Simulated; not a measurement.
Bader charge (e) of the atoms of the slab's upper half, from the top down, for a constructed model of the (110) surface of bcc W, a pseudomorphic layer of Au in the host's stacking (bottom of the slab: a bare face, its two planes held).

The numbers are results of PBE (plane waves to 420 eV, PAW), not measurements.

Slab: 7 atoms, 13.9 Å thick at the start with caps and adatoms (thin: gaps and levels are the slab's own); k 14x14x1, smearing 0.1 eV, dipole-corrected; 2 atoms held, the rest relaxed; held to the start's symmetry, so lower structures may exist; no spin, no spin-orbit, no U. It is one candidate, not shown to be the stable structure of the face.

```csv
atom,depth (Å),Bader charge (e)
Au7,0.00,-0.28
W6,2.37,0.24
W5,4.57,0.03
W4,6.82,0.01
```
